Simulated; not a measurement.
GaAs (R3m), PBE with spin-orbit coupling, rigid bands run with an electronic-structure code: Condition of this run: uniaxial stress along [111] of 3.6 GPa (compression positive) (the target of the relaxation). band gap 0.38 eV, N_c = 2.29e17 cm⁻³ and N_v = 3.47e18 cm⁻³ at 300 K, conductivity masses of 0.0478 mₑ (electrons) and 0.196 mₑ (holes). Take k_BT = 0.02585 eV.

Problem. Find the intrinsic carrier density and the intrinsic Fermi level.

Solution. n_i = √(N_c N_v) exp(−E_g/2k_BT) = 8.91e17 × exp(−7.35) = 5.7e14 cm⁻³. The level lies (k_BT/2) ln(N_v/N_c) = 35 meV from mid-gap (positive towards the conduction band). Each 0.1 eV added to the gap lowers n_i by a factor of 6.9.

Problem. What thermal injection velocity √(2k_BT/πm) limits a ballistic channel?

Solution. 2.46e7 cm/s for electrons and 1.22e7 cm/s for holes, a ratio of √(m_h/m_e) = 2.02, for dilute carriers and masses averaged over directions. Under this stress holes are much lighter along [111] than across it, so their velocity depends strongly on the channel's direction.

Rigid, parabolic bands with the computed gap, which PBE puts far too low for GaAs, so that the real n_i is far smaller; masses take one relaxation time for all states. Geometry: cell and atoms relaxed with PBEsol.
